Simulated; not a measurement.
The reference is BeS in the zinc blende structure (space group F-43m, No. 216; a = 4.838 Å). Axes: x, y, z lie along the cube axes.

Structures relaxed with Kohn–Sham DFT with the PBEsol functional, run with PAW and 420 eV plane waves, without spin-orbit coupling.

Base:

Simulated powder pattern, Co Kα, λ = 1.79026 Å (kinematic, ideal powder, no thermal factors, no anomalous dispersion; the 10 strongest lines at most, above 2 %, up to 2θ = 90°):

| 2θ (°) | I/Imax (%) | hkl |
|---|---|---|
| 37.38 | 100 | (111) |
| 43.44 | 30 | (200) |
| 63.11 | 38 | (220) |
| 75.71 | 33 | (311) |
| 79.72 | 6.2 | (222) |

One thing is altered: strain tensor (xx, yy, zz, yz, xz, xy) = (−1.41, −0.13, +0.88, −0.09, −0.80, +1.02) %; the atoms relax in the strained cell.

Problem. How do the reflections move or split?

Solution. 
Simulated powder pattern, Co Kα, λ = 1.79026 Å (kinematic, ideal powder, no thermal factors, no anomalous dispersion; the 10 strongest lines at most, above 2 %, up to 2θ = 90°):

| 2θ (°) | d (Å) | I/Imax (%) | hkl |
|---|---|---|---|
| 36.98 | 2.822 | 100 | (111) |
| 37.44 | 2.789 | 97 | (1 -1 1) |
| 37.56 | 2.780 | 96 | (1 1 -1) |
| 37.93 | 2.754 | 94 | (-1 1 1) |
| 43.04 | 2.440 | 40 | (020) |
| 43.50 | 2.415 | 39 | (002) |
| 44.10 | 2.384 | 37 | (200) |
| 62.76 | 1.719 | 26 | (220) |
| 62.81 | 1.718 | 25 | (022) |
| 62.91 | 1.715 | 25 | (0 2 -2) |

The indices refer to the base's conventional cell; one index is shown for lines that coincide. The space group is now P1 (No. 1).

Whether these cells are dynamically stable was not tested.
